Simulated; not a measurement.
Take Na in the bcc (W type) structure (space group Im-3m, No. 229; a = 4.222 Å) as the base.

The other end (x = 1) is Li in the bcc (W type) structure (space group Im-3m, No. 229): 21.03 Å³/atom, gap zero.

Computed with Kohn–Sham DFT with the r2SCAN functional, run with PAW and 500 eV plane waves, without spin-orbit coupling.

Base values:

| Property | Value |
|---|---|
| Shortest interatomic distance | 3.656 Å |
| Band gap | zero |

Now apply this change: Li replaces 25.0 % of the Na, ordered in a cell of 4 atoms (starting symmetry Fm-3m) and fully relaxed.

Tabulated Pauling electronegativity and covalent radius: Na 0.93, 1.66 Å; Li 0.98, 1.28 Å.

Q: Predict the new mixing energy.

A: The mixing energy amounts to +0.03 eV/atom (to 0.01 eV only: unlike meshes or grids).

Q: What happens to the shortest interatomic distance?

A: The shortest interatomic distance drops by 0.1397 Å (3.656 Å → 3.517 Å).

Q: Predict the new deviation of the volume from the linear.

A: The deviation of the volume from the linear (Vegard-type) interpolation amounts to 0.0 %. The relaxation started at the interpolated volume and stayed there, as the pressure left was only about 0.007 GPa; a very small deviation is therefore not resolved.

Q: What does the calculation give for the band gap after the change?

A: The band gap stays zero.

These are small ordered cells, not random alloys; other orderings at the same x differ. Whether these cells are dynamically stable was not tested.
